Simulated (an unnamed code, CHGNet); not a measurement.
For ZnO (model structure, started from the litharge type, P4/nmm, No. 129, 4 atoms in the cell), the machine-learned potential CHGNet 0.3.0 (trained on PBE and PBE+U data) gives:

| Property | Result |
|---|---|
| lattice constant a | 4.003 Å |
| lattice parameter c | 4.037 Å |

Question: What does r²SCAN+rVV10 (unnamed code, PAW) give for the same quantities?

Answer: 
- lattice constant a: 3.944 Å (decreases by 1.5 %)
- lattice parameter c: 3.373 Å (falls by 16 %)

Changes are worked out from the printed values.

Unless a cell is named, each level is at its own relaxed cell (CHGNet 0.3.0 16.17, r²SCAN+rVV10 13.12 Å³/atom).

Caveats: the cell has another shape than the first-principles one, perhaps another minimum in the same group (CHGNet 0.3.0); the cell grew over 20 % in volume from its start (both levels). The unnamed code's density-functional and Hartree–Fock values are scalar-relativistic unless marked +SOC, with PAW data made under PBE.

A model structure was made by putting elements into a prototype or built by hand; it is no filed structure, need not be a known phase, and can be a saddle point held by its symmetry.
